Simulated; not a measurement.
Substrate model: alpha-Al2O3(0001), fully hydroxylated, (sqrt3 x sqrt3)R30 cell, 3 oxygen layers, lowest OH layer fixed; cell 8.3 x 8.3 Å at 120°; about 4 Å thick over the host's atoms, 18 atoms held. These are PBE-D3(BJ) (plane waves to 420 eV, PAW) values and carry that method's errors. k mesh 1 x 1 x 1. The slab states were run without spin polarisation. A thicker slab, a larger cell or a denser mesh can move such energies by a tenth of an eV or more. Energies are static: no zero-point or thermal part. Each state was relaxed from one prepared geometry.

One H2O a cell is brought to the surface left by an earlier step (BH3 exchanges a ligand with a surface O-H group and H2 forms), after H2 has left. Relaxed result near the molecule:

| atom | x (Å) | y (Å) | z (Å) |
|---|---|---|---|
| O(0) | -6.372 | 5.402 | 6.214 |
| O(1) | -1.679 | 2.821 | 6.184 |
| O(2) | -4.034 | 6.978 | 6.211 |
| O(3) | -3.904 | 4.266 | 6.272 |
| O(6) | -1.601 | 5.435 | 6.182 |
| O(7) | -4.008 | 1.314 | 6.169 |
| O(8) | -6.494 | 2.814 | 6.182 |
| Al(10) | -4.797 | 5.522 | 5.289 |
| Al(13) | -2.408 | 4.136 | 5.023 |
| H(48) | -6.200 | 4.869 | 7.014 |
| H(50) | -3.055 | 6.997 | 6.084 |
| H(52) | -6.033 | 8.536 | 7.060 |
| H(54) | -1.587 | 5.038 | 7.064 |
| H(55) | -3.898 | 0.967 | 7.064 |
| H(56) | -5.520 | 2.772 | 6.209 |
| B(a0) | -3.990 | 4.137 | 7.684 |
| H(a2) | -3.164 | 3.440 | 8.231 |
| H(a3) | -5.136 | 3.992 | 8.124 |
| O(b0) | -3.633 | 5.711 | 8.349 |
| H(b1) | -4.260 | 5.847 | 9.077 |
| H(b2) | -3.892 | 6.360 | 7.577 |

Q: What is the adsorption energy against the free H2O and the slab before, and how much of it is dispersion?

A: -0.52 eV (negative: bound); the D3 term gives -0.19 eV of it. Its closest contacts to the rest of the cell: H(b2)...O(2) 1.51 Å, O(b0)...B(a0) 1.75 Å, H(b2)...H(50) 1.83 Å.

Here BH3 is the monomer.
